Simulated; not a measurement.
**MnCuO$_{2}$ (space group C2/m, No. 12; ferromagnetic; a cell from a computed database, its experimental status unchecked)**

```cif
data_Cu2Mn2O4
_chemical_formula_sum 'Mn2 Cu2 O4'
_space_group_name_H-M_alt 'C2/m'
_space_group_IT_number 12
_space_group_name_Hall '-C 2y'
_cell_length_a 5.62071
_cell_length_b 2.93770
_cell_length_c 5.82530
_cell_angle_alpha 90.000
_cell_angle_beta 103.971
_cell_angle_gamma 90.000
loop_
_atom_site_label
_atom_site_type_symbol
_atom_site_symmetry_multiplicity
_atom_site_Wyckoff_symbol
_atom_site_fract_x
_atom_site_fract_y
_atom_site_fract_z
_atom_site_occupancy
Mn1 Mn 2 a 0.00000 0.00000 0.00000 1
Cu1 Cu 2 d 0.00000 0.50000 0.50000 1
O1 O 4 i 0.40216 0.00000 0.18086 1
```
(The calculation used a cell of 4 atoms; values per cell refer to that cell.)

All numbers come from PBEsol+U (U_eff on d states: Mn 3.90 eV) (PAW; 420 eV plane waves; no spin-orbit coupling). k-mesh 13×13×6 (Γ-centred); smearing 0.05 eV (Fermi–Dirac).

- Volume per atom: 11.67 Å³
- Density: 5.35 g/cm³
- Band gap: zero
- Magnetic state: ferromagnetic
- Total energy: -2894.292 eV/atom (σ→0; compares only within this code and set-up)

The magnetic state is the one reached from the starting moments; the real material's order can differ, and small cells can't hold many antiferromagnetic ones. No phonon test of stability was made. The U values are a database's picks, fitted on other projectors than the ortho-atomic ones used here. Gaps under 0.05 eV, about the width of the smearing, are given as zero.
